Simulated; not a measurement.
The starting structures come from a database of crystals and need not be the phases stable at ambient conditions.

```xyz
2
Lattice="2.6702 0.0000 0.0000 0.0000 2.6702 0.0000 0.0000 0.0000 3.6857" Properties=species:S:1:pos:R:3 pbc="T T T"
Ni     1.3351     1.3351     1.8428
Pt     0.0000     0.0000     0.0000
```

Space group of this cell: P4/mmm. The cell is strained (c stretched by 3 % at fixed volume); by PBEsol its mean pressure is -4.9 GPa.

Signs of the converged moments (0: under 0.4 μB), in the order of the atoms: + 0.

The collinear ferromagnetic order is imposed and was not compared with others. The moments are laid along axes of the conventional cell, in Cartesian components: c = (0.00, 0.00, 1.00); a = (1.00, 0.00, 0.00); a+b = (0.71, 0.71, 0.00). Mesh 18×18×14, Fermi-Dirac width 0.05 eV; energies are free energies at that width, and shape anisotropy is left out.

Task: State the easy direction and the energies of the other directions according to PBEsol with self-consistent spin-orbit coupling run with an electronic-structure code.

Result: Lowest: c. E(a) − E(c) = 0.88 meV a cell (5.4 MJ/m³); E(a+b) − E(c) = 0.89 meV a cell (5.4 MJ/m³).

Task: The magnetisation is 0.36 MA/m in the run without spin-orbit coupling (1.03 μB a cell; with the coupling and the moments along c it falls to 0.90 μB). Use the value without the coupling. Give the anisotropy field and the hardness parameter κ = √(K/(μ₀M²)).

Result: With K ≈ 5.4 MJ/m³: μ₀H_a = 2K/M = 30 T and κ = 5.7, without thermal spin disorder.
